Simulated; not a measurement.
Start from Mg2FeH6 (space group Fm-3m, No. 225).

```
CELL_PARAMETERS angstrom
      0.00000     3.17202     3.17202
      3.17202     0.00000     3.17202
      3.17202     3.17202     0.00000
ATOMIC_POSITIONS crystal
  Mg 0.25000 0.25000 0.25000
  Mg 0.75000 0.75000 0.75000
  Fe 0.00000 0.00000 0.00000
  H  0.75561 0.24439 0.75561
  H  0.24439 0.75561 0.24439
  H  0.75561 0.24439 0.24439
  H  0.24439 0.75561 0.75561
  H  0.75561 0.75561 0.24439
  H  0.24439 0.24439 0.75561
```

Calculations: PBEsol, PAW, 420 eV (scalar-relativistic without spin-orbit coupling).

One change was made to it. Results:

The mean gap deformation potential ΔEg/Δln V comes out as -0.7 eV; the lattice parameter a drops by 0.113 Å, from 6.344 Å to 6.231 Å; the width of the top valence band goes up by 0.05 eV, from 0.78 eV to 0.83 eV.

Which of these changes matches the shifts?
A. P = 5 GPa
B. P = 7.5 GPa
C. P = −1 GPa
D. P = −2 GPa

A, P = 5 GPa. For comparison, the mean gap deformation potential ΔEg/Δln V in the other runs: P = −2 GPa gives -0.7 eV; P = 7.5 GPa gives -0.7 eV.

No symmetry-breaking start was tried, so stability is untested. Starting moments died away in a run here; a magnetic solution may still exist. No spin polarisation for Mg2FeH6.
